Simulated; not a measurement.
# (Mg,Cd)S: CdMg₃S₄

A 16-atom cell of (Mg,Cd)S started in the zinc blende structure, site fractions Mg 0.750, Cd 0.250, short-range order -0.11 among the nearest mixed sites (0 is random, a negative value favours unlike neighbours), space group Amm2 at the end, an ordered arrangement that its symmetry holds.

The mixing enthalpy is taken against the end members in the zinc blende type (which need not be the stable form of MgS and CdS), relaxed in the same cell and mesh.

All values below come from PBE (plane waves to 420 eV, PAW). Spin–orbit coupling is left out; PBE gaps are too small against experiment. Its k-point mesh 4×4×4, Fermi–Dirac width 0.01 eV.

```
Item                                                                                                   Result
----------------------------------------------------------  -------------------------------------------------
volume per atom                                                                                      23.82 Å³
Mg–S bonds (within 1.22 times the sum of covalent radii)         2.473 Å on average, from 2.456 to 2.486 (24)
Cd–S bonds (within 1.22 times the sum of covalent radii)          2.549 Å on average, from 2.548 to 2.551 (8)
mixing enthalpy per site of the mixed sublattice                                                        4 meV
departure of the mean lattice parameter from Vegard's line  under 0.15 %, inside the noise of the relaxations
PBE gap over the mesh and listed points off it                                                        2.44 eV
```

```xyz
16
Lattice="0.0000 5.7575 5.7575 5.7498 0.0009 5.7566 5.7498 5.7566 0.0009" Properties=species:S:1:pos:R:3 pbc="T T T"
Mg    -0.0005     0.0087    -0.0087
Cd     2.8615     2.8783     0.0005
Mg     2.8854     0.0005     2.8783
Mg     5.7493     2.8701     2.8874
Mg    -0.0005     2.8874     2.8701
Cd     2.8615     5.7571     2.8792
Mg     2.8854     2.8792     5.7571
Mg     5.7493     5.7489     5.7662
S      1.3991     1.4004     1.4784
S      4.3934     4.3177     1.4398
S      4.3120     1.4398     4.3177
S      7.1489     4.3571     4.2792
S      1.3991     4.2792     4.3571
S      4.3934     7.1965     4.3186
S      4.3120     4.3186     7.1965
S      7.1489     7.2359     7.1579
```
